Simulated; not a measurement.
Start from Si in the diamond structure (space group Fd-3m, No. 227; a = 5.470 Å). Axes: x, y, z lie along the cube axes.

Method: PBE (plane waves to 420 eV, PAW, no spin-orbit coupling).

The change: a pure shear with ε_xy = ε_yx = 0.0114; the atoms relax in the strained cell.

**Question.** Predict the stress tensor and what it implies for the stiffness.

**Answer.** Stress of the strained cell less that of the base (GPa, compression positive):
```
   0.02   -1.69    0.00
  -1.69    0.02    0.00
   0.00    0.00   -0.01
```

Then −Δσ/γ with γ = 2ε = 0.0228 gives relaxed-ion elastic constants: C66 ≈ 74 GPa.

Stability against distortions was not tested.

The program is a code for electronic structure.
